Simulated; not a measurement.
# SiH3 on the (0001) surface of wurtzite GaN (2x2 N adatom at H3; a constructed slab, bottom: 3 H on 4 bottom sites), one in a cell of 36 Å², started at the site 'top N'

Host crystal: wurtzite GaN, with a band gap (PBE, scalar-relativistic without spin-orbit coupling).

These are r2SCAN, at the PBE geometry and the start's symmetry (plane waves to 500 eV, PAW) values and carry that method's errors.

Slab: 48 atoms, 13.4 Å thick at the start with caps and adatoms under the adsorbate (thin: gaps and levels are the slab's own); k 4x4x1, smearing 0.01 eV, dipole-corrected; single point; no symmetry held, on the structure that PBE left; spin-polarised, ending with about 0.1 μB a cell, a value that depends on the mesh; orders that need a larger cell were not tried, no spin-orbit, no U, no dispersion correction. The slab shows no gap over 0.04 eV on its mesh. The program's check for a lower electronic state was not made. At the end it is bonded to N. In PBE it is, or lies within 0.03 eV of, the lowest of the starts that converged; the order may differ at this level.

| Property | Result |
|---|---|
| adsorption energy against SiH4(g) − ½ H2(g) at the same level | -1.88 eV |
| change of the step from the bottom to the top vacuum level, against the clean slab | -0.76 eV |
| height of the binding atom over the mean of the host atoms within 0.3 Å of the top one | 1.751 Å |
| nearest host atoms of the binding atom | N at 1.75 Å, Ga at 3.44 Å, Ga at 3.44 Å |
| caution | the clean host was not checked against rearrangement in a larger or rattled cell |

A negative adsorption energy means that the adsorbate is more stable on the surface than in its reference.
